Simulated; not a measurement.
Several settings converged on ZrS2 (P-3m1, 3 atoms in the cell)

```xyz
3
Lattice="1.8355 -3.1792 0.0000 1.8355 3.1792 0.0000 0.0000 0.0000 5.8375" Properties=species:S:1:pos:R:3 pbc="T T T"
Zr     0.0000     0.0000     0.0000
S      1.8355     1.0597     1.4594
S      1.8355    -1.0597     4.3781
```

Base method: PBE (plane waves, PAW).

Base settings: basis.ecutwfc = 420 eV; kpoints.mp_grid.grid = 8 8 4; hamiltonian.xc = pbe; hamiltonian.pseudopotentials = {kind: paw} (the program's default PAW files); scf.occupations.method = fermi_dirac; scf.occupations.width = 0.02 eV.

The count of work is k-points × plane waves × bands × iterations; it is no time. 

**The force threshold of a relaxation**

On ZrS2 (P3m1, 3 atoms in the cell): one atom moved by 0.15 angstrom.

In this ladder: relax = atoms.

The mesh stays at the base's, so the ladder's end is converged at best in this setting alone.

Only quantities that move along the ladder and can be compared are tabulated.

| relax.f_tol | largest force left (eV/Å) | relaxation steps |
|---|---|---|
| 0.2 eV/Å | 0.0253 | 4 |
| 0.05 eV/Å | 0.0286 | 4 |
| 0.02 eV/Å | 0.0000 | 6 |
| 0.001 eV/Å | 0.0000 | 7 |

Coarsest relax.f_tol that holds the largest force left within 0.005 eV/Å of the last step, with all finer ones: 0.02 eV/Å; the step before is off by 0.029 eV/Å.

**The size of the supercell around a displaced atom**

On ZrS2 (P-3m1, 3 atoms in the cell), and larger cells.

Steps: 1 x 1 x 1 supercell, one Zr atom moved by 0.02 angstrom along z; 2 x 2 x 1 supercell, one Zr atom moved by 0.02 angstrom along z; and so on, with the mesh thinned in proportion.

Only quantities that move along the ladder and can be compared are tabulated.

| atoms | largest change of a force by the displacement (eV/Å) | count of work / last |
|---|---|---|
| 3 | 0.2752 | 0.016 |
| 12 | 0.1397 | 0.11 |
| 24 | 0.1442 | 0.26 |
| 54 | 0.1482 | 1.0 |

Smallest size that holds the largest change of a force by the displacement within 0.005 eV/Å: not settled: the last two steps still differ by 0.0039 eV/Å, over half the tolerance, so the ladder does not show it.

On the base run: the starting cell has typed, rounded lattice constants, without a prior relaxation at this level. Its lattice was rescaled by up to half a per cent.

Keys are those of the program.
